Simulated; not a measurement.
## Response to strain in CdS

The reference is CdS in the zinc blende structure (space group F-43m, No. 216; a = 5.824 Å). Axes: x, y, z lie along the cube axes.

Strains are applied to the cell and any free atomic positions relax; under biaxial strain the out-of-plane vector relaxes too.

Method: PBEsol, no spin-orbit coupling.

Notes on the quantities. pressure: mean of the normal stresses, compression positive.

```json
[
 {"variant": "base", "pressure": "0.0 kbar", "band gap": "1.01 eV", "out-of-plane strain": "–", "shortest interatomic distance": "2.522 Å", "electron mass": "0.11 mₑ (at Γ)"},
 {"variant": "biaxial strain −3.00 %, plane normal [001], relaxed out of plane", "pressure": "10.5 kbar", "band gap": "0.96 eV", "out-of-plane strain": "+4.30 %", "shortest interatomic distance": "2.509 Å", "electron mass": "0.12 mₑ out of plane, 0.11 mₑ in plane (at Γ)"},
 {"variant": "biaxial strain −2.50 %, plane normal [001], relaxed out of plane", "pressure": "8.6 kbar", "band gap": "0.97 eV", "out-of-plane strain": "+3.60 %", "shortest interatomic distance": "2.511 Å", "electron mass": "0.12 mₑ out of plane, 0.11 mₑ in plane (at Γ)"},
 {"variant": "biaxial strain −2.00 %, plane normal [001], relaxed out of plane", "pressure": "6.8 kbar", "band gap": "0.98 eV", "out-of-plane strain": "+2.89 %", "shortest interatomic distance": "2.513 Å", "electron mass": "0.12 mₑ out of plane, 0.11 mₑ in plane (at Γ)"},
 {"variant": "biaxial strain −1.50 %, plane normal [001], relaxed out of plane", "pressure": "5.1 kbar", "band gap": "0.99 eV", "out-of-plane strain": "+2.18 %", "shortest interatomic distance": "2.515 Å", "electron mass": "0.12 mₑ out of plane, 0.11 mₑ in plane (at Γ)"},
 {"variant": "biaxial strain −1.00 %, plane normal [001], relaxed out of plane", "pressure": "3.3 kbar", "band gap": "1.00 eV", "out-of-plane strain": "+1.46 %", "shortest interatomic distance": "2.518 Å", "electron mass": "0.11 mₑ (at Γ)"},
 {"variant": "biaxial strain −0.50 %, plane normal [001], relaxed out of plane", "pressure": "1.6 kbar", "band gap": "1.00 eV", "out-of-plane strain": "+0.74 %", "shortest interatomic distance": "2.520 Å", "electron mass": "0.11 mₑ (at Γ)"},
 {"variant": "biaxial strain +1.00 %, plane normal [001], relaxed out of plane", "pressure": "-3.1 kbar", "band gap": "0.95 eV", "out-of-plane strain": "-1.49 %", "shortest interatomic distance": "2.526 Å", "electron mass": "0.11 mₑ (at Γ)"},
 {"variant": "biaxial strain +2.00 %, plane normal [001], relaxed out of plane", "pressure": "-6.0 kbar", "band gap": "0.90 eV", "out-of-plane strain": "-3.03 %", "shortest interatomic distance": "2.531 Å", "electron mass": "0.11 mₑ out of plane, 0.11 mₑ in plane (at Γ)"},
 {"variant": "biaxial strain +2.50 %, plane normal [001], relaxed out of plane", "pressure": "-7.5 kbar", "band gap": "0.87 eV", "out-of-plane strain": "-3.80 %", "shortest interatomic distance": "2.533 Å", "electron mass": "0.10 mₑ out of plane, 0.11 mₑ in plane (at Γ)"}
]
```

Effective masses come from finite differences of ±0.01 Å⁻¹. No phonon test of stability was made.
